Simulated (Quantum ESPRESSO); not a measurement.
A user runs Quantum ESPRESSO on FeAl (P1, 2 atoms in the cell) and asks whether the run is sound. The aim is a self-consistent single point with DFT, PBE, plane waves, PSlibrary PAW (PBE) pseudopotentials.

Cell that was meant: a = 2.9100 Å, b = 2.9100 Å, c = 2.9100 Å, α = 90.00°, β = 90.00°, γ = 90.00°.

Part of the input:

```fortran
/
&system
 ibrav = 0,
 nat = 3,
 ntyp = 2,
 ecutwfc = 55,
 ecutrho = 330,
[...]
ATOMIC_POSITIONS crystal
Al    0.511065000    0.494727000    0.498158000
Fe   -0.011065000    0.005273000    0.001842000
Al    0.576030000    0.497677000    0.475922000
K_POINTS automatic
12 12 12  0 0 0
CELL_PARAMETERS angstrom
```

Log, with long lists cut:

```
     file Al.pbe-n-kjpaw_psl.1.0.0.UPF: wavefunction(s)  3S 3P renormalized
   [... lines left out ...]
         3        Al     tau(   3) = (   0.5760300   0.4976770   0.4759220  )

     number of k points=   868  Gaussian smearing, width (Ry)=  0.0073

     Number of k-points >= 100: set verbosity='high' to print them.

     Dense  grid:    16831 G-vectors     FFT dimensions: (  32,  32,  32)

     Smooth grid:     9093 G-vectors     FFT dimensions: (  25,  25,  25)

     Initial potential from superposition of free atoms

     starting charge      13.9950, renormalised to      14.0000
     Self-consistent Calculation

     iteration #  1     ecut=    55.00 Ry     beta= 0.70

     total energy              =    -175.66990293 Ry
     estimated scf accuracy    <       7.77325208 Ry

     iteration #  2     ecut=    55.00 Ry     beta= 0.70

     total energy              =    -180.81127613 Ry
     estimated scf accuracy    <      38.69344409 Ry

     iteration #  3     ecut=    55.00 Ry     beta= 0.70

     total energy              =    -180.86582292 Ry
     estimated scf accuracy    <       8.07643643 Ry

   [... 12 blocks of this kind left out ...]

     iteration # 16     ecut=    55.00 Ry     beta= 0.70

     total energy              =    -181.63317727 Ry
     estimated scf accuracy    <          1.3E-10 Ry

     iteration # 17     ecut=    55.00 Ry     beta= 0.70
     End of self-consistent calculation

     Number of k-points >= 100: set verbosity='high' to print the bands.

     the Fermi energy is    16.7606 ev

!    total energy              =    -181.63317727 Ry
     estimated scf accuracy    <          5.8E-12 Ry
     smearing contrib. (-TS)   =      -0.00104128 Ry
     internal energy E=F+TS    =    -181.63213599 Ry

     convergence has been achieved in  17 iterations

     Forces acting on atoms (cartesian axes, Ry/au):

     atom    1 type  1   force =  -117.88267743   -5.35117215   40.35060847
     atom    2 type  2   force =     0.01537023   -0.00436034   -0.00817349
     atom    3 type  1   force =   117.86730720    5.35553249  -40.34243498

     Total force =   176.357672     Total SCF correction =     0.000002

          total   stress  (Ry/bohr**3)                   (kbar)     P=    13376.72
   0.24951054   0.01149808  -0.08687625        36704.27     1691.43   -12779.94
   0.01149808  -0.00292715  -0.00392481         1691.43     -430.60     -577.36
  -0.08687625  -0.00392481   0.02621595       -12779.94     -577.36     3856.50

   JOB DONE.
```

Task: Is anything amiss in this input, and did it matter?

Result: The run is not sound. The fault is one atom entered twice. Two nuclei at or near one point give a huge ion-ion repulsion and overlapping cores, and the electron count is too high as well. To fix it, remove the duplicate atom. The run converged in 17 iterations without an error; against the sound input the pressure goes from -6.66 to 1338 GPa and the largest force goes from 0.515 to 3206 eV/Å. The full log also holds: “c_bands:  2 eigenvalues not converged” and “c_bands:  3 eigenvalues not converged”.

The sound input it was made from differs as follows (other fixes are possible):
```diff
- nat = 3,
+ nat = 2,
-Al    0.576030000    0.497677000    0.475922000
```

With that input, the run converged in 11 iterations: free energy E − TS -2466.8274 eV; Fermi level (on the code's own zero) 10.86 eV; pressure -6.66 GPa; largest force (vector length) 0.515 eV/Å (DFT, PBE, plane waves, PSlibrary PAW (PBE) pseudopotentials).

On the sound input: the starting cell has typed, rounded lattice constants, without a prior relaxation at this level. Its atoms were displaced at random from the sites of space group no. 221. Spin polarisation is off. With a pressure of about -7 GPa the cell is away from its equilibrium volume at this level.
